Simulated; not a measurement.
For W₂C (P-3m1, relaxed from the CdI2 type) at 650 K, quasi-harmonic approximation with PBEsol gives a volume expansion coefficient α_V = 13.61 × 10⁻⁶ K⁻¹, an isothermal bulk modulus B_T = 396.6 GPa, a molar volume V_m = 21.590 cm³/mol and C_V = 72.52 J/(mol K). The cell was generated from a structure type, relaxed within its symmetry, and need not be the phase found at ambient conditions. The run noted for some of its cells that some bands missed the eigensolver's tolerance. Its B_T rises on heating, from 390.4 GPa at 0 K, where solids usually soften, so B_T is uncertain by at least several GPa and the results below show how the quantities are related rather than precise values for W₂C. Spin-orbit coupling is not included. The pressure is 15 GPa. The structure is held there; whether it is the stable one at that pressure was not tested.

Task: Work out the Grüneisen parameter, C_P and the adiabatic bulk modulus.

Result: γ = α_V B_T V_m / C_V = 1.61. C_P − C_V = α_V² B_T V_m T = 1.03 J/(mol K), so C_P = 73.55 J/(mol K). B_S = B_T C_P/C_V = B_T (1 + α_V γ T) = 402.2 GPa.

The PAW data sets were generated under PBE and serve the other functionals too.
